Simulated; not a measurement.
Start of a relaxation of zinc blende InAs, (001) cell, strained to InP -1.0% (held in plane at the lattice of InP strained by -1 %):

```xyz
4
Lattice="4.1726 0.0000 0.0000 0.0000 4.1726 0.0000 0.0000 0.0000 6.3882" Properties=species:S:1:pos:R:3 pbc="T T T"
In     0.0000     0.0000     0.0000
As     2.0863     0.0000     1.5970
In     2.0863     2.0863     3.1941
As     0.0000     2.0863     4.7911
```

These are PBE (plane waves to 420 eV, PAW) values and carry that method's errors. Scalar-relativistic, without spin–orbit coupling. Its k-point mesh 8×8×5, Fermi–Dirac width 0.01 eV.

Held fixed: cell quantities a, b, angles; free forces relaxed under 0.01 eV/Å.

Question: What does it relax into, and how much energy is released?

Answer: The energy falls by 0.007 eV, and the end has space group I-4m2, which the start had and the run cannot lower.

```xyz
4
Lattice="4.1726 0.0000 0.0000 0.0000 4.1726 0.0000 0.0000 0.0000 6.4799" Properties=species:S:1:pos:R:3 pbc="T T T"
In     0.0000     0.0000     0.0000
As     2.0863     0.0000     1.6200
In     2.0863     2.0863     3.2400
As     0.0000     2.0863     4.8600
```
